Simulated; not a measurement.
Starting structure for the (0001) surface of wurtzite CdS, Cd-terminated, ideal Cd-terminated 1x1 (bottom of the slab: 2 H on 4 bottom sites).

```xyz
34
Lattice="8.3926 0.0000 0.0000 -4.1963 7.2682 0.0000 0.0000 0.0000 29.0000" Properties=species:S:1:pos:R:3 pbc="T T T"
S      2.0982     1.2114     9.6665
S      6.2945     1.2114     9.6665
S      0.0000     4.8455     9.6665
S      4.1963     4.8455     9.6665
Cd     0.0000     2.4227    10.5101
Cd     4.1963     2.4227    10.5101
Cd    -2.0982     6.0569    10.5101
Cd     2.0982     6.0569    10.5101
S      0.0000     2.4227    13.0810
S      4.1963     2.4227    13.0810
S     -2.0982     6.0569    13.0810
S      2.0982     6.0569    13.0810
Cd     2.0982     1.2114    13.9245
Cd     6.2945     1.2114    13.9245
Cd     0.0000     4.8455    13.9245
Cd     4.1963     4.8455    13.9245
S      2.0982     1.2114    16.4955
S      6.2945     1.2114    16.4955
S      0.0000     4.8455    16.4955
S      4.1963     4.8455    16.4955
Cd     0.0000     2.4227    17.3390
Cd     4.1963     2.4227    17.3390
Cd    -2.0982     6.0569    17.3390
Cd     2.0982     6.0569    17.3390
S      0.0000     2.4227    19.9099
S      4.1963     2.4227    19.9099
S     -2.0982     6.0569    19.9099
S      2.0982     6.0569    19.9099
Cd     2.0982     1.2114    20.7535
Cd     6.2945     1.2114    20.7535
Cd     0.0000     4.8455    20.7535
Cd     4.1963     4.8455    20.7535
H      2.0982     1.2114     8.2465
H      4.1963     4.8455     8.2465
```

These are PBE (plane waves to 420 eV, PAW) values and carry that method's errors.

Set-up: 34 atoms, 12.5 Å thick at the start with caps and adatoms (thin: gaps and levels are the slab's own); mesh 3x3x1; 0.025 eV smearing; dipole correction on; 8 atoms held, the rest relaxed; start symmetry kept, larger cells not searched; no spin (no spin-polarised run to compare, though such a face may carry moments), no spin-orbit, no U. Held atoms (counted from 1): 9, 10, 11, 12, 13, 14, 15, 16.

Problem. Which atoms move most when this structure relaxes, how far, and what energy is gained?

Solution. the energy falls by 1.04 eV; like top atoms buckled by 1.0 Å. It is one candidate, not shown to be the stable structure of the face. Moves over a fifth of the largest (Å, atoms counted from 1):

```
atom     Δx     Δy     Δz
----  -----  -----  -----
Cd30  -0.06   0.04  -0.64
Cd31  -0.06   0.04  -0.64
Cd29   0.02  -0.01   0.36
Cd32   0.02  -0.01   0.36
H33    0.05  -0.03   0.31
H34    0.05  -0.03   0.31
S1    -0.01   0.01   0.24
S4    -0.01   0.01   0.24
Cd5   -0.21   0.12  -0.02
Cd6    0.21  -0.12   0.02
Cd7    0.21  -0.12   0.02
Cd8   -0.21   0.12  -0.02
S2     0.04  -0.02  -0.21
S3     0.04  -0.02  -0.21
S26   -0.10   0.06   0.08
S27   -0.10   0.06   0.08
```

Path of the relaxation:

```tsv
step	E − E_final (eV)
1	1.036
3	0.245
5	0.233
7	0.231
8	0.225
10	0.169
12	0.021
15	0.000
```
